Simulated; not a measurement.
# Worked sum: energy of one form of BN over another

Consider the energy of one form of BN over another. The value is E(A) − E(B), in meV per atom.

A: BN (R3m), 2 atoms in the cell; this is a cell whose start was taken from, or built on, an entry of a structure database, and that this text hasn't matched to a measured one.
```yaml
crystal:
  lattice:
    - [-1.25308, 2.17040, 0.00000]
    - [-2.50616, 0.00000, 0.00000]
    - [-1.25308, 0.72347, 3.29823]
  atoms:
    - { symbol: B, position: [0.00030, 0.00030, 0.99909] }
    - { symbol: N, position: [0.66726, 0.66726, 0.99821] }
```

B: BN (P6₃/mmc), 4 atoms in the cell.
```
CELL_PARAMETERS angstrom
      2.50646     0.00000     0.00000
     -1.25323     2.17066     0.00000
      0.00000     0.00000     6.61979
ATOMIC_POSITIONS crystal
  B  0.33333 0.66667 0.25000
  B  0.66667 0.33333 0.75000
  N  0.33333 0.66667 0.75000
  N  0.66667 0.33333 0.25000
```

Setting: static, neutral cells (PAW) whose structures rest at the PBE+D3(BJ) level. The program runs with its default PAW set. Other levels take these structures. The lattices are those relaxed with PBE+D3(BJ), so at other levels the solids can be strained, which adds to the spread.

Total energies of the cells in eV, at zero smearing width. They compare only within one column; the weights balance every element.

| cell | atoms | weight | PBE+D3(BJ) | RPBE |
|---|---|---|---|---|
| A: BN (R3m) | 2 | +2 | -542.68686 | -544.98823 |
| B: BN (P6₃/mmc) | 4 | −1 | -1085.37236 | -1089.98037 |

PBE+D3(BJ): 2 × (-542.68686) − (-1085.37236) = -0.001 eV; dividing by 4 atoms gives 0 meV/atom.

RPBE: 2 × (-544.98823) − (-1089.98037) = 0.004 eV; dividing by 4 atoms gives 1 meV/atom.
